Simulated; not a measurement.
Terminations of the (111) surface of fcc Ir, measured from the surface 'clean 1x1'. Atoms come from or go to: Ag: fcc Ag, Al: fcc Al, Cl: ½ Cl2(g), Ga: alpha gallium, Ir: fcc Ir, O: ½ O2(g), Os: hcp Os, Re: hcp Re, Rh: fcc Rh, Si: silicon, V: bcc V. ΔE is the energy of forming the row's surface from that one (negative: more stable at these reservoirs); the vacuum level's shift is aligned on the shared bottom. No zero-point or thermal terms. These are constructed structures in small cells; real faces may alloy, dewet or reconstruct in larger ones, and not all known structures of the face are among them. Slabs of about 11 Å, Fermi-Dirac smearing of 0.1 eV. Bottom of the slabs: a bare face, its two planes held. Relaxed from the named starts with such symmetry as they have, on meshes of like density; energies extrapolated to zero smearing; spin only where a row says so; no spin-orbit coupling, no U. Brackets mark spin-polarised runs, whose order is one that fits the cell. A dash marks a value that is undefined for that row (no clear gap, or no work function of a gapped slab) or was not read reliably on its mesh.

Computed with PBE (plane waves to 420 eV, PAW).

```
surface                                                                              atoms added per 1x1  ΔE per 1x1 (eV)  shift of the vacuum level (eV)  work function (eV)
-----------------------------------------------------------------------------------  -------------------  ---------------  ------------------------------  ------------------
a layer of Re in place of the second plane                                                  -1 Ir, +1 Re            -0.54                           -0.56                4.91
a layer of Os in place of the third plane                                                   -1 Ir, +1 Os             0.06                           -0.01                5.52
(√3x√3)R30° layer of Cl, one a cell, on the site that continues the host's stacking            +0.333 Cl            -0.50                           -0.63                4.88
(√3x√3)R30° layer of O, one a cell, on the site that continues the host's stacking              +0.333 O            -0.57                            0.43                5.93
one added row of Ir in 3                                                                       +0.333 Ir                …                           -0.79                4.71
a pseudomorphic layer of Ga in the host's stacking                                                 +1 Ga                …                           -1.02                4.48
a pseudomorphic layer of Ag in the host's stacking                                                 +1 Ag                …                           -0.67                4.83
a pseudomorphic layer of Rh in the host's stacking                                                 +1 Rh            -0.12                           -0.42                5.07
a layer of Al in place of the second plane                                                  +1 Al, -1 Ir            -1.68                           -0.47                4.99
a layer of Si in place of the third plane                                                   -1 Ir, +1 Si                …                            0.29                5.82
a layer of V in place of the second plane [spin start, no net moment]                        -1 Ir, +1 V            -1.32                           -0.63                4.83
(√3x√3)R30°, one Ir site of the top plane empty                                                -0.333 Ir             0.49                           -0.49                5.01
```

Q: What belongs in the gaps?

A: 
- one added row of Ir in 3, ΔE per 1x1 (eV): 0.34
- a pseudomorphic layer of Ga in the host's stacking, ΔE per 1x1 (eV): -0.69
- a pseudomorphic layer of Ag in the host's stacking, ΔE per 1x1 (eV): -0.20
- a layer of Si in place of the third plane, ΔE per 1x1 (eV): -0.75
